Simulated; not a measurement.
**Mg2Ge, pressure series**

The parent structure is Mg₂Ge in the anti-fluorite structure (space group Fm-3m, No. 225; a = 6.4212 Å).

Cell and atoms are relaxed at each pressure.

Method: PBE, spin-orbit coupling left out.

| P (GPa) | V (Å³/atom) |
|---|---|
| -2.00 | 23.061 |
| -1.00 | 22.535 |
| 0.30 | 21.933 |
| 0.70 | 21.764 |
| 1.50 | 21.446 |
| 3.00 | 20.904 |
| 5.00 | 20.276 |

### Question
Fit a third-order Birch–Murnaghan equation of state.

### Answer
Least squares on P(V) = (3B₀/2)[(V₀/V)^(7/3) − (V₀/V)^(5/3)]·[1 + (3/4)(B₀′ − 4)((V₀/V)^(2/3) − 1)] gives V₀ = 22.06 Å³/atom, B₀ = 50 GPa and B₀′ = 4.1.

Between the base and pressure 5 GPa the gap moves from 0.17 eV to 0.09 eV, a mean slope of -16 meV/GPa.

Load acts through the strain it causes; cell and atoms are relaxed under it. Whether these cells are dynamically stable was not tested. Competing high-pressure phases were not computed. The zero or small gap of Mg2Ge can change with the level of theory.
